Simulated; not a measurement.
A structure of (Mo,Ti) alloy cell Mo3Ti (body-centred cubic start) off equilibrium:

```
CELL_PARAMETERS angstrom
      1.57794    -4.74916    -4.75326
      4.75682     1.58732     4.75666
     -4.75501    -4.75235     1.58054
ATOMIC_POSITIONS crystal
  Mo 0.87828 0.25220 0.87779
  Mo 0.93883 0.12472 0.43675
  Mo 0.43507 0.12499 0.93869
  Mo 0.49904 0.99982 0.49935
  Mo 0.75182 0.49984 0.75085
  Mo 0.81437 0.37490 0.31022
  Ti 0.31834 0.37385 0.79932
  Mo 0.37347 0.24827 0.37192
  Mo 0.62602 0.75132 0.62656
  Mo 0.68687 0.62448 0.18481
  Ti 0.98703 0.99286 0.99157
  Mo 0.18650 0.62730 0.69120
  Ti 0.25699 0.50512 0.26670
  Mo 0.55943 0.87283 0.06346
  Mo 0.06323 0.87445 0.56150
  Ti 0.12470 0.75306 0.12931
```

Computed with PBE (plane waves to 420 eV, PAW). No spin–orbit coupling; the runs are not spin-polarised. Its k-point mesh 5×6×5, Fermi–Dirac width 0.05 eV.

Q: What forces act on the atoms (eV/Å, in the order given), and what is the pressure?

A: 
```
atom      Fx      Fy      Fz
----  ------  ------  ------
Mo1   -0.172   0.692   0.260
Mo2   -0.130  -0.233   0.054
Mo3   -0.058  -0.433  -0.377
Mo4    0.306  -0.070   0.419
Mo5   -0.245   0.054  -0.489
Mo6   -0.092   0.017   0.128
Ti7   -0.650  -0.297   0.478
Mo8    0.207  -0.134  -0.117
Mo9   -0.064   0.046  -0.056
Mo10   0.129   0.106   0.183
Ti11   0.389  -0.379   0.140
Mo12   0.301   0.238   0.258
Ti13   0.106   0.472  -0.172
Mo14   0.215  -0.266  -0.069
Mo15  -0.241   0.040  -0.259
Ti16  -0.002   0.146  -0.380
```

Pressure: -1.28 GPa.
